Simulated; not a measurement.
Step 2 of the relaxation of Te on the S site in zinc-blende ZnS, charge 0: positions (Å) and forces (eV/Å). Method: PBE, PAW (plane waves to 420 eV). 2×2×2 shifted k-points, no spin polarisation. The relaxation began from host sites, with small random moves. Other starts of this defect can end lower.

```
64
Lattice="10.8872 0.0000 0.0000 0.0000 0.0000 -10.8872 0.0000 10.8872 0.0000" Properties=species:S:1:pos:R:3:forces:R:3 pbc="T T T"
Zn     0.0018     0.0014     0.0080    0.0078    0.1026    0.0035
Zn    -0.0811     2.6395    -2.8580   -0.4281   -0.2582   -0.0728
Zn     2.8282     2.6434     0.0590    0.1418   -0.2549    0.4176
Zn     2.7290    -0.0066    -2.7247   -0.0436    0.1044    0.0652
Te     1.3352     4.0833    -1.3620    0.1021    0.2848   -0.0672
S      1.3460     1.3279    -4.1234    0.1237   -0.1202   -0.0523
S      4.1282     1.3305    -1.3438    0.0238   -0.0723   -0.1859
S      4.1281     4.0792    -4.1103    0.0131    0.0096   -0.2174
Zn    -0.0934     5.5942     0.1008   -0.2257   -0.0532    0.3005
Zn    -0.0046     8.1702    -2.7233    0.0300    0.0026    0.0458
Zn     2.7195     8.1850     0.0037   -0.0376   -0.0737   -0.0030
Zn     2.8806     5.5304    -2.8099   -0.2241    0.2021   -0.1976
S      1.3546     9.5350    -1.3562    0.0313   -0.0167   -0.0264
S      1.3502     6.8481    -4.1185    0.1034   -0.2020    0.1461
S      4.1141     6.8455    -1.3632    0.1157    0.0853    0.1326
S      4.0796     9.5395    -4.0921    0.0278   -0.0920    0.0249
Zn    -0.0295    -0.0328    -5.4742    0.0671    0.0589    0.0459
Zn    -0.0041     2.7288    -8.1809    0.0299   -0.0185    0.1182
Zn     2.7190     2.7174    -5.4524   -0.0271    0.0503    0.0533
Zn     2.7377    -0.0239    -8.1418   -0.0873    0.0890   -0.0356
S      1.3576     4.0817    -6.8045    0.0122    0.0221    0.0106
S      1.3618     1.3464    -9.4823    0.1206   -0.1265   -0.1074
S      4.0827     1.3600    -6.7937    0.0524   -0.0299   -0.0549
S      4.1115     4.0985    -9.4958    0.0301   -0.1120    0.0704
Zn    -0.0018     5.4454    -5.4538    0.0220    0.0324    0.0042
Zn    -0.0286     8.1849    -8.1414    0.0551    0.0888    0.0456
Zn     2.7195     8.1692    -5.4479    0.0029    0.0925   -0.0561
Zn     2.7170     5.4509    -8.1624    0.0381   -0.0724    0.0698
S      1.3630     9.5294    -6.8014   -0.0412   -0.0554   -0.0126
S      1.3616     6.8512    -9.4577    0.0200    0.0676   -0.1972
S      4.0797     6.8124    -6.7997    0.0427    0.0007   -0.0085
S      4.0889     9.5183    -9.5138   -0.0194    0.0568   -0.0199
Zn     5.4681    -0.0173     0.0345   -0.0172    0.0003   -0.0846
Zn     5.4533     2.7321    -2.7351   -0.0028   -0.0480    0.1625
Zn     8.1745     2.7049    -0.0137   -0.0605    0.1593    0.1095
Zn     8.1405    -0.0158    -2.7357   -0.0001    0.0412    0.0795
S      6.8074     4.0875    -1.3569    0.0068   -0.0062   -0.0041
S      6.7910     1.3628    -4.0855    0.0786   -0.0574   -0.0456
S      9.4809     1.3344    -1.3541    0.1850   -0.0727   -0.2125
S      9.4719     4.1016    -4.1283    0.1069   -0.1064   -0.0259
Zn     5.4526     5.4427     0.0141   -0.0321    0.0212   -0.0985
Zn     5.4644     8.1957    -2.7357   -0.0584   -0.0103    0.0331
Zn     8.1476     8.1981     0.0304   -0.0384   -0.0129   -0.0866
Zn     8.1601     5.4390    -2.7353   -0.0096    0.0793    0.1619
S      6.7970     9.5288    -1.3587    0.0388    0.0254    0.0481
S      6.8125     6.8208    -4.0794   -0.0400   -0.0098   -0.0407
S      9.4887     6.8542    -1.3492   -0.1039   -0.0045   -0.0999
S      9.5173     9.5234    -4.0765   -0.0215    0.0242   -0.0584
Zn     5.4438    -0.0065    -5.4447   -0.0081    0.0566   -0.0029
Zn     5.4640     2.7053    -8.1423   -0.0745    0.0895   -0.0517
Zn     8.1453     2.7074    -5.4644   -0.0339    0.0298   -0.0247
Zn     8.1550     0.0041    -8.1534    0.0382    0.0177   -0.0218
S      6.7974     4.0888    -6.8052    0.0388   -0.0205    0.0063
S      6.8110     1.3610    -9.5181   -0.0165    0.0096    0.0218
S      9.5219     1.3608    -6.8099   -0.0175    0.0047    0.0206
S      9.4871     4.0756    -9.4720   -0.0093    0.1947   -0.2358
Zn     5.4764     5.4723    -5.4675   -0.0673   -0.0624    0.0554
Zn     5.4417     8.1686    -8.1618   -0.0052   -0.0367    0.0533
Zn     8.1629     8.1737    -5.4470    0.0051    0.0048    0.0440
Zn     8.1452     5.4632    -8.1471   -0.0136   -0.0607   -0.0067
S      6.8032     9.5284    -6.8017   -0.0264   -0.0110   -0.0059
S      6.7917     6.8133    -9.5209    0.0813    0.0288    0.0327
S      9.5127     6.8174    -6.7986    0.0083   -0.0358   -0.0027
S      9.5205     9.5432    -9.5171   -0.0110   -0.0245    0.0408
```

The cell's energy here lies 0.093 eV above the relaxed end, reached after 4 steps.
